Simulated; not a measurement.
Start from CsSnBr₃ in the cubic perovskite structure (space group Pm-3m, No. 221; a = 5.764 Å).

Now apply this change: hydrostatic tension (pressure −1 GPa).

Levels (PAW): PBEsol (420 eV, no spin-orbit coupling); r2SCAN (500 eV, spin-orbit coupling left out).

The geometry is relaxed with PBEsol.

PBEsol width of the top valence band: 2.76 eV
PBEsol lowest conduction level above the VBM at special points: R 0.49 eV; M 1.02 eV; X 1.47 eV; Γ 2.21 eV
PBEsol pressure: -1.00 GPa

With r2SCAN at the same geometry, the width of the top valence band increases by 0.33 eV, from 2.76 eV to 3.09 eV; the lowest conduction level above the VBM at special points goes from R 0.49 eV; M 1.02 eV; X 1.47 eV; Γ 2.21 eV to R 0.74 eV; M 1.25 eV; X 1.69 eV; Γ 2.66 eV; the pressure grows by 0.64 GPa (-1.00 GPa → -0.36 GPa).

Single points use the geometry relaxed with PBEsol. Their cutoffs differ, which shifts pressures a little. The levels and masses belong to the bands next to the band gap. Load acts through the strain it causes; cell and atoms are relaxed under it. No phonon test of stability was made. Many cubic perovskites are stable only at high temperature; tilts and polar distortions were not tested.
